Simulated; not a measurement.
Consider this model of molten Al30O33N8. The frame is taken from the liquid, at a set temperature of 3200 K (mean kinetic temperature of the stretch 2984 K), run with the CHGNet potential and a short-range wall. O and N atoms were pushed apart under 1.9 Å during the dynamics, to hinder bonds among them. The volume is set by the preparation, not predicted. It is a model cell: composition and starting density were chosen by hand, and all elements were melted together. The stretch lasted under a few ps.

```yaml
crystal:
  lattice:
    - [9.44238, 0.00000, 0.00000]
    - [0.00000, 9.44238, 0.00000]
    - [0.00000, 0.00000, 9.44238]
  atoms:
    - { symbol: Al, position: [0.89553, 0.13345, 0.87565] }
    - { symbol: Al, position: [0.13476, 0.65933, 0.57215] }
    - { symbol: Al, position: [0.96970, 0.66927, 0.32893] }
    - { symbol: Al, position: [0.95562, 0.95104, 0.09584] }
    - { symbol: Al, position: [0.32080, 0.24809, 0.25413] }
    - { symbol: Al, position: [0.24456, 0.74518, 0.21916] }
    - { symbol: Al, position: [0.71224, 0.36404, 0.84289] }
    - { symbol: Al, position: [0.12937, 0.32139, 0.98377] }
    - { symbol: Al, position: [0.77475, 0.51990, 0.55754] }
    - { symbol: Al, position: [0.64537, 0.08622, 0.10674] }
    - { symbol: Al, position: [0.74949, 0.85983, 0.94695] }
    - { symbol: Al, position: [0.56081, 0.69727, 0.80879] }
    - { symbol: Al, position: [0.50769, 0.61059, 0.41938] }
    - { symbol: Al, position: [0.05765, 0.13562, 0.53299] }
    - { symbol: Al, position: [0.25017, 0.01601, 0.01767] }
    - { symbol: Al, position: [0.75134, 0.18526, 0.44057] }
    - { symbol: Al, position: [0.36102, 0.34838, 0.61612] }
    - { symbol: Al, position: [0.20813, 0.61701, 0.92624] }
    - { symbol: Al, position: [0.69779, 0.76660, 0.18256] }
    - { symbol: Al, position: [0.78248, 0.95314, 0.38162] }
    - { symbol: Al, position: [0.98089, 0.25755, 0.23021] }
    - { symbol: Al, position: [0.31533, 0.88696, 0.70691] }
    - { symbol: Al, position: [0.47017, 0.95608, 0.33765] }
    - { symbol: Al, position: [0.36484, 0.46800, 0.08555] }
    - { symbol: Al, position: [0.69017, 0.41236, 0.17648] }
    - { symbol: Al, position: [0.64164, 0.85115, 0.59816] }
    - { symbol: Al, position: [0.94650, 0.50647, 0.87152] }
    - { symbol: Al, position: [0.94967, 0.91560, 0.71150] }
    - { symbol: Al, position: [0.48228, 0.21169, 0.91556] }
    - { symbol: Al, position: [0.16667, 0.47249, 0.39697] }
    - { symbol: O, position: [0.51683, 0.34681, 0.74097] }
    - { symbol: O, position: [0.64080, 0.70487, 0.00986] }
    - { symbol: O, position: [0.13090, 0.90552, 0.10172] }
    - { symbol: O, position: [0.07414, 0.58129, 0.75209] }
    - { symbol: O, position: [0.31596, 0.52318, 0.52641] }
    - { symbol: O, position: [0.89876, 0.92867, 0.87668] }
    - { symbol: O, position: [0.32387, 0.64344, 0.09140] }
    - { symbol: O, position: [0.00878, 0.42008, 0.30906] }
    - { symbol: O, position: [0.18961, 0.31153, 0.14385] }
    - { symbol: O, position: [0.37202, 0.04232, 0.79232] }
    - { symbol: O, position: [0.37773, 0.41861, 0.27158] }
    - { symbol: O, position: [0.28710, 0.41972, 0.92757] }
    - { symbol: O, position: [0.45647, 0.88726, 0.55138] }
    - { symbol: O, position: [0.94746, 0.60167, 0.50123] }
    - { symbol: O, position: [0.72659, 0.33063, 0.54517] }
    - { symbol: O, position: [0.39406, 0.76749, 0.30695] }
    - { symbol: O, position: [0.63168, 0.04481, 0.32286] }
    - { symbol: O, position: [0.71037, 0.84426, 0.77762] }
    - { symbol: O, position: [0.67649, 0.54207, 0.31926] }
    - { symbol: O, position: [0.28528, 0.15828, 0.40008] }
    - { symbol: O, position: [0.32918, 0.71446, 0.79018] }
    - { symbol: O, position: [0.14418, 0.31016, 0.58992] }
    - { symbol: O, position: [0.79563, 0.24545, 0.24919] }
    - { symbol: O, position: [0.88173, 0.80503, 0.26734] }
    - { symbol: O, position: [0.01378, 0.08228, 0.70513] }
    - { symbol: O, position: [0.79608, 0.44513, 0.04243] }
    - { symbol: O, position: [0.53396, 0.40098, 0.03066] }
    - { symbol: O, position: [0.07245, 0.55702, 0.02183] }
    - { symbol: O, position: [0.78046, 0.54196, 0.75225] }
    - { symbol: O, position: [0.96461, 0.31022, 0.83402] }
    - { symbol: O, position: [0.66694, 0.80806, 0.39775] }
    - { symbol: O, position: [0.13420, 0.85661, 0.67634] }
    - { symbol: O, position: [0.96426, 0.09148, 0.34303] }
    - { symbol: N, position: [0.70602, 0.17703, 0.93006] }
    - { symbol: N, position: [0.58673, 0.64025, 0.60533] }
    - { symbol: N, position: [0.79797, 0.97173, 0.57232] }
    - { symbol: N, position: [0.76414, 0.94539, 0.12068] }
    - { symbol: N, position: [0.45598, 0.15180, 0.12077] }
    - { symbol: N, position: [0.01176, 0.14202, 0.03918] }
    - { symbol: N, position: [0.15181, 0.66507, 0.36511] }
    - { symbol: N, position: [0.44185, 0.96243, 0.13677] }
```

Computed with PBE, scalar-relativistic without spin-orbit coupling (plane waves to 420 eV, PAW). Sampling: the zone centre alone; Fermi-Dirac width 0.1 eV; no spin polarisation.

### Question
What static pressure (without the ions' kinetic part) does the frame have on this sampling and cutoff?

### Answer
-10.4 kbar

### Question
Give the DFT forces beside those of the CHGNet potential, and the mean absolute difference of the components.

### Answer

| atom | Fx | Fy | Fz | Fx CHGNet | Fy CHGNet | Fz CHGNet |
|---|---|---|---|---|---|---|
| Al1 | 1.25 | 1.96 | -0.20 | 1.30 | 1.32 | -0.19 |
| Al2 | -0.88 | 0.57 | 3.23 | -0.81 | 0.38 | 2.99 |
| Al3 | 0.03 | -3.87 | 1.22 | 0.28 | -3.56 | 0.98 |
| Al4 | 0.73 | 2.38 | 0.87 | 0.23 | 2.33 | 0.07 |
| Al5 | 1.82 | -1.55 | -1.25 | 1.41 | -1.31 | -1.00 |
| Al6 | -1.02 | 0.93 | -0.69 | -1.32 | 0.64 | -0.97 |
| Al7 | -0.94 | 0.99 | 0.89 | -1.25 | 0.63 | 1.01 |
| Al8 | -2.84 | -0.67 | -4.18 | -2.63 | -0.20 | -3.96 |
| Al9 | -1.35 | 0.40 | 0.94 | -1.21 | 0.09 | 0.88 |
| Al10 | -0.82 | 2.28 | 0.68 | -0.91 | 2.06 | 0.56 |
| Al11 | -2.52 | -0.55 | 0.51 | -1.91 | -1.11 | 0.50 |
| Al12 | 0.05 | -1.88 | -1.24 | 0.25 | -1.50 | -1.31 |
| Al13 | -0.41 | 1.60 | 0.88 | -0.21 | 1.30 | 0.49 |
| Al14 | 1.91 | 2.26 | -0.23 | 1.93 | 1.92 | -0.46 |
| Al15 | 2.33 | 0.79 | -0.18 | 1.80 | 1.06 | 0.18 |
| Al16 | -0.29 | 1.91 | -0.28 | -0.03 | 1.43 | -0.15 |
| Al17 | -1.43 | 0.59 | 0.66 | -1.20 | 0.21 | 0.32 |
| Al18 | 2.29 | 0.32 | -4.13 | 2.19 | 0.27 | -3.51 |
| Al19 | -0.89 | -1.17 | 3.09 | -0.43 | -1.10 | 2.86 |
| Al20 | 3.04 | -3.94 | -1.09 | 2.68 | -3.05 | -0.88 |
| Al21 | 0.36 | -1.44 | -1.81 | 0.58 | -1.49 | -1.72 |
| Al22 | 1.77 | 0.31 | -1.18 | 1.53 | 0.12 | -0.98 |
| Al23 | -2.23 | -2.89 | 1.73 | -2.02 | -2.22 | 1.68 |
| Al24 | 2.25 | -1.41 | 1.64 | 2.00 | -1.38 | 1.46 |
| Al25 | -0.97 | -0.72 | 0.36 | -1.01 | -0.59 | 0.71 |
| Al26 | -0.77 | -1.39 | -1.70 | -0.48 | -1.08 | -1.37 |
| Al27 | -0.79 | -0.11 | -0.24 | -0.45 | 0.00 | 0.00 |
| Al28 | 0.51 | -1.16 | -5.16 | 0.34 | -0.92 | -5.08 |
| Al29 | 0.83 | 0.86 | -1.26 | 1.03 | 0.95 | -1.16 |
| Al30 | 1.15 | -2.36 | -0.26 | 1.23 | -2.29 | 0.06 |
| O31 | -1.32 | -1.63 | 0.88 | -1.28 | -1.42 | 0.97 |
| O32 | 0.41 | 1.22 | -0.71 | 0.33 | 1.30 | -0.48 |
| O33 | 1.93 | -3.85 | 1.37 | 1.88 | -3.73 | 1.55 |
| O34 | 1.49 | 1.34 | 0.11 | 1.39 | 0.98 | 0.12 |
| O35 | -0.16 | -0.66 | 0.14 | 0.01 | -0.67 | 0.58 |
| O36 | 3.05 | 0.67 | 4.82 | 2.58 | 1.27 | 4.86 |
| O37 | -1.01 | 0.55 | -2.68 | -1.08 | 0.54 | -2.57 |
| O38 | 0.44 | 0.59 | 0.59 | 0.30 | 0.40 | 0.45 |
| O39 | 0.34 | -0.85 | 3.28 | 0.26 | -0.79 | 2.97 |
| O40 | -0.45 | 1.10 | 2.88 | -0.30 | 0.97 | 2.52 |
| O41 | 0.66 | 2.32 | 1.31 | 0.52 | 2.28 | 1.17 |
| O42 | -1.59 | -0.34 | -2.18 | -1.55 | -0.38 | -1.91 |
| O43 | -1.20 | 1.83 | 0.85 | -0.82 | 1.61 | 0.84 |
| O44 | -1.89 | 0.14 | 1.54 | -2.41 | 0.07 | 1.58 |
| O45 | 0.91 | 0.63 | -0.12 | 1.03 | 0.77 | -0.48 |
| O46 | 4.47 | 0.49 | 2.67 | 4.57 | 0.76 | 2.78 |
| O47 | 0.40 | 4.36 | 1.16 | 0.04 | 3.40 | 1.11 |
| O48 | -5.07 | -2.52 | -1.83 | -4.64 | -2.35 | -1.48 |
| O49 | -1.14 | 0.30 | -0.60 | -1.19 | 0.21 | -0.45 |
| O50 | 0.00 | -2.01 | 1.75 | -0.06 | -1.98 | 1.69 |
| O51 | 2.03 | 0.10 | 1.75 | 1.96 | 0.04 | 1.47 |
| O52 | 1.45 | -0.17 | -1.68 | 1.64 | 0.03 | -1.95 |
| O53 | -3.96 | 1.49 | 0.05 | -3.57 | 1.54 | 0.02 |
| O54 | 0.85 | 0.60 | -1.13 | 0.23 | 1.03 | -0.96 |
| O55 | 0.04 | 2.19 | 0.18 | -0.21 | 2.00 | 0.08 |
| O56 | 2.82 | 1.06 | -4.09 | 2.74 | 0.77 | -4.37 |
| O57 | 0.53 | -0.49 | 0.90 | 0.56 | -0.63 | 0.80 |
| O58 | -3.55 | -1.13 | 0.40 | -3.23 | -1.43 | 0.20 |
| O59 | 1.06 | -2.56 | 2.85 | 0.84 | -2.33 | 2.17 |
| O60 | -0.02 | 2.74 | 1.11 | -0.22 | 2.60 | 1.30 |
| O61 | -1.65 | -1.39 | -2.32 | -1.54 | -1.23 | -1.76 |
| O62 | -1.19 | -1.83 | -2.32 | -1.16 | -1.68 | -2.01 |
| O63 | 0.68 | 0.01 | 2.94 | 0.71 | 0.00 | 2.65 |
| N64 | -1.72 | -0.24 | -0.81 | -1.87 | -0.10 | -0.93 |
| N65 | 0.89 | 0.24 | -0.45 | 0.79 | 0.20 | -0.35 |
| N66 | 0.86 | 1.33 | -1.01 | 0.85 | 1.48 | -1.31 |
| N67 | -0.06 | -1.54 | -1.91 | -0.01 | -1.00 | -1.52 |
| N68 | -1.07 | -0.48 | -1.11 | -0.97 | -1.52 | -1.02 |
| N69 | 0.46 | -0.06 | 0.93 | 0.61 | 0.13 | 1.06 |
| N70 | 0.31 | 1.00 | -0.16 | 0.32 | 0.88 | 0.05 |
| N71 | -1.23 | 2.41 | -0.95 | -0.97 | 3.04 | -1.44 |
(forces in eV/Å)
Mean absolute difference 0.223 eV/Å against an r.m.s. DFT component of 1.74 eV/Å.
